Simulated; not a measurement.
Cost and result by functional for the adsorption energy of SiH3 on the 1x1 (111) surface of fcc Au (the real clean face reconstructs), one in a 2x2 cell, started at the site 'bridge Au-Au (span 2.9 Å)', in the program (plane waves, PAW). Single points on the PBE structure, on one kind of machine; costs are rough ratios of the slab run's core time (references not counted) to the cheapest single point. r2SCAN's cost holds its higher cutoff (500 against 420 eV). Differences are taken against r2SCAN for comparison alone: no measured value is at hand, so the table doesn't rank accuracy.

Model: 20-atom slab, 7.2 Å thick at the start under the adsorbate (thin: gaps and levels are the slab's own), 6x6x1 mesh, Fermi-Dirac 0.1 eV, dipole correction, 8 atoms held, the rest relaxed; no symmetry held; spin-polarised, no spin-orbit, no U, no dispersion correction. The starting moment vanished. At the end it is bonded to Au. In PBE it is, or lies within 0.03 eV of, the lowest of the starts that converged. These notes are the PBE run's. r2SCAN: The program's check for a lower electronic state was not made. Adsorption energies are against SiH4(g) − ½ H2(g). A negative adsorption energy means that the adsorbate is more stable on the surface than in its reference.

```json
[
 {"functional": "RPBE", "relative cost": "1", "adsorption energy (eV)": "0.05", "less r2SCAN (eV)": "0.34"},
 {"functional": "r2SCAN", "relative cost": "2", "adsorption energy (eV)": "-0.29", "less r2SCAN (eV)": "0.00"},
 {"functional": "PBE (the relaxed run's value)", "relative cost": "–", "adsorption energy (eV)": "-0.15", "less r2SCAN (eV)": "0.14"}
]
```

The values span 0.34 eV, while the single points' costs differ by a factor of roughly 2. Differences are of unrounded values.

The program is an electronic-structure code.
